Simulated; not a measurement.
The parent structure is CsBr in the CsCl type structure (space group Pm-3m, No. 221; a = 4.3890 Å). Axes: x, y, z lie along the cube axes.

(Cell as relaxed with PBE.)

Levels (PAW): PBE (420 eV, no SOC); PBEsol (420 eV, without spin-orbit coupling).

Each level relaxes its own structure.

```json
[
 {"base": "volume per atom", "PBE": "42.27 Å³", "PBEsol": "38.17 Å³"},
 {"base": "lattice parameter a", "PBE": "4.389 Å", "PBEsol": "4.242 Å"},
 {"base": "band gap", "PBE": "4.26 eV", "PBEsol": "4.45 eV"}
]
```

One thing is altered: tensile biaxial strain of 3.08 % in the plane normal to [001], as in epitaxy on a mismatched substrate; the out-of-plane cell vector and the atoms relax.

| quantity | PBE | PBEsol |
|---|---|---|
| out-of-plane strain | -0.90 % | (withheld) |
| smallest direct gap | 4.00 eV | (withheld) |
| band gap | 3.97 eV | (withheld) |
| shift of the gap caused by the change | -0.28 eV | (withheld) |

Task: What does PBEsol give?

Result: 
- out-of-plane strain, PBEsol: -1.35 %
- smallest direct gap, PBEsol: 4.14 eV
- band gap, PBEsol: 4.14 eV
- shift of the gap caused by the change, PBEsol: -0.31 eV

PBE's out-of-plane strain lies 0.45 % above PBEsol's; PBE's smallest direct gap lies 0.14 eV below PBEsol's; PBE's band gap lies 0.17 eV below PBEsol's; PBE's shift of the gap caused by the change lies 0.03 eV above PBEsol's. Neither level is exact; PBEsol is the comparison here, not a measurement.

Stability against distortions was not tested.
